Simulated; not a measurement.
# A computed series for C: response to strain

The reference is C in the diamond structure (space group Fd-3m, No. 227; a = 3.5716 Å). Axes: x, y, z lie along the cube axes.

Strains are applied to the cell and any free atomic positions relax; under biaxial strain the out-of-plane vector relaxes too; under stress the whole cell relaxes.

Levels (PAW, earlier PAW set): PBE (420 eV, no SOC); PBEsol (420 eV, scalar-relativistic without spin-orbit coupling).

The base cell above is that of PBE; each level relaxes its own structures.

Notes on the quantities. energy relative to the base: free energy F.

```tsv
case	energy relative to the base, PBE	energy relative to the base, PBEsol
biaxial strain −1.20 %, plane normal [001], relaxed out of plane	+6.0 meV/atom	+6.1 meV/atom
biaxial strain −1.12 %, plane normal [110], relaxed out of plane	+5.5 meV/atom	+5.6 meV/atom
biaxial strain −4.85 %, plane normal [111], relaxed out of plane	+116 meV/atom	+118 meV/atom
isotropic strain +0.23 %	+0.4 meV/atom	+0.4 meV/atom
isotropic strain +0.33 %	+0.7 meV/atom	+0.8 meV/atom
uniaxial strain ε_yy = +5.58 %	+55 meV/atom	+56 meV/atom
strain tensor (xx, yy, zz, yz, xz, xy) = (+1.30, −0.58, +1.39, −0.64, −0.64, +0.30) %	+11 meV/atom	+11 meV/atom
uniaxial stress, 8 GPa tension along x	+1.1 meV/atom	+1.1 meV/atom
uniaxial stress, 8 GPa compression along x	+1.1 meV/atom	+1.1 meV/atom
strain tensor (xx, yy, zz, yz, xz, xy) = (−1.72, +0.06, +0.36, −0.31, +1.67, −0.98) %	+21 meV/atom	+22 meV/atom
strain tensor (xx, yy, zz, yz, xz, xy) = (+1.41, −1.82, −0.11, −0.09, +0.87, −0.05) %	+12 meV/atom	+12 meV/atom
tensor shear ε_xy = +1.01 %	+4.0 meV/atom	+4.1 meV/atom
```

The two levels differ by at most about 2.0 meV/atom. They put the cases in the same order.

Beyond what the load breaks, stability against distortions was not tested.
